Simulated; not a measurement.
A structure of anatase TiO2 strained to cubic SrTiO3 (strained as in a stack) off equilibrium:

```yaml
crystal:
  lattice:
    - [3.93679, 0.00000, 0.00000]
    - [0.00000, 3.93679, 0.00000]
    - [0.00000, 0.00000, 9.52444]
  atoms:
    - { symbol: Ti, position: [0.00000, 0.50000, 0.25000] }
    - { symbol: Ti, position: [0.00000, 0.00000, 0.00000] }
    - { symbol: O, position: [0.00000, 0.50000, 0.04354] }
    - { symbol: O, position: [0.50000, 0.50000, 0.29354] }
    - { symbol: O, position: [0.00000, 0.00000, 0.20646] }
    - { symbol: O, position: [0.00000, 0.50000, 0.45646] }
    - { symbol: Ti, position: [0.50000, 0.00000, 0.75000] }
    - { symbol: Ti, position: [0.50000, 0.50000, 0.50000] }
    - { symbol: O, position: [0.50000, 0.00000, 0.54354] }
    - { symbol: O, position: [0.00000, 0.00000, 0.79354] }
    - { symbol: O, position: [0.50000, 0.50000, 0.70646] }
    - { symbol: O, position: [0.50000, 0.00000, 0.95646] }
```

All values below come from PBE (plane waves to 420 eV, PAW). Spin–orbit coupling is left out; the runs are not spin-polarised. Its k-point mesh 7×7×3, Fermi–Dirac width 0.01 eV.

What forces act on the atoms (eV/Å, in the order given), and what is the pressure?


```
atom     Fx     Fy      Fz
----  -----  -----  ------
Ti1   0.000  0.000   0.000
Ti2   0.000  0.000   0.000
O3    0.000  0.000  -0.245
O4    0.000  0.000  -0.245
O5    0.000  0.000   0.245
O6    0.000  0.000   0.245
Ti7   0.000  0.000   0.000
Ti8   0.000  0.000   0.000
O9    0.000  0.000  -0.245
O10   0.000  0.000  -0.245
O11   0.000  0.000   0.245
O12   0.000  0.000   0.245
```

Pressure: -8.57 GPa.
